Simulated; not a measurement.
```
CELL_PARAMETERS angstrom
      4.04887     0.00000     0.00000
     -2.02443     3.50642     0.00000
      0.00000     0.00000    33.09754
ATOMIC_POSITIONS crystal
  Al 0.00000 0.00000 0.00009
  As 0.00000 0.00000 0.07526
  Al 0.66667 0.33333 0.10021
  As 0.66667 0.33333 0.17513
  Al 0.33333 0.66667 0.20011
  As 0.33333 0.66667 0.27506
  Al 0.00000 0.00000 0.30006
  As 0.00000 0.00000 0.37501
  Al 0.66667 0.33333 0.40000
  As 0.66667 0.33333 0.47495
  Al 0.33333 0.66667 0.49995
  As 0.33333 0.66667 0.57489
  Al 0.00000 0.00000 0.59989
  As 0.00000 0.00000 0.67484
  Al 0.66667 0.33333 0.69983
  As 0.66667 0.33333 0.77475
  Al 0.33333 0.66667 0.79992
  As 0.33333 0.66667 0.87510
  Al 0.66667 0.33333 0.90003
  As 0.66667 0.33333 0.97492
```

Method: PBE (plane waves to 420 eV, PAW). Scalar-relativistic, without spin–orbit coupling; PBE gaps are too small against experiment. Its k-point mesh 9×9×2, Fermi–Dirac width 0.01 eV.

Problem. Which polytype is this, and how does it compare with the cubic form?

Solution. AlAs 10H (hccccccchc), stacking ACBACBACBC, hexagonality 20 %, space group P3m1 (a stacking that need not occur in nature); +0.9 meV/atom against 3C, layer spacing over a = 0.8175 (ideal 0.8165).
